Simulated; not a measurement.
A 16-atom cell of (Al,In)As started in the zinc blende structure, site fractions Al 0.625, In 0.375, short-range order -0.24 among the nearest mixed sites of the first mixed sublattice (0 is random, a negative value favours unlike neighbours), space group I-4m2 at the end, an ordered arrangement relaxed from a start without symmetry. The mixed sublattice has 8 sites.

The mixing enthalpy is taken against the end members in the zinc blende type, relaxed in the same cell and mesh.

Values marked by level come from PBE (plane waves to 420 eV, PAW); PBE with spin-orbit coupling (plane waves to 420 eV, PAW). Geometries and values that name no level are of the first. Values not marked SOC have no spin–orbit coupling; PBE gaps are too small against experiment. Its k-point mesh 4×4×4, Fermi–Dirac width 0.01 eV.

```
cell       energy at zero smearing (eV)
---------  ----------------------------
AlAs                         -43156.916
InAs                         -83635.726
Al5In3As8                    -58336.183
```

**Question.** Work out the mixing enthalpy per mixed site and the interaction parameter Ω of a regular solution.

**Answer.** With x = 3/8 of the second end member, ΔH = [-58336.183 − 5/8 × (-43156.916) − 3/8 × (-83635.726)] / 8 = 35.8 meV against the separate end members. Ω = ΔH / x(1 − x) = 153 meV, for this ordered arrangement; a random alloy's value can differ.
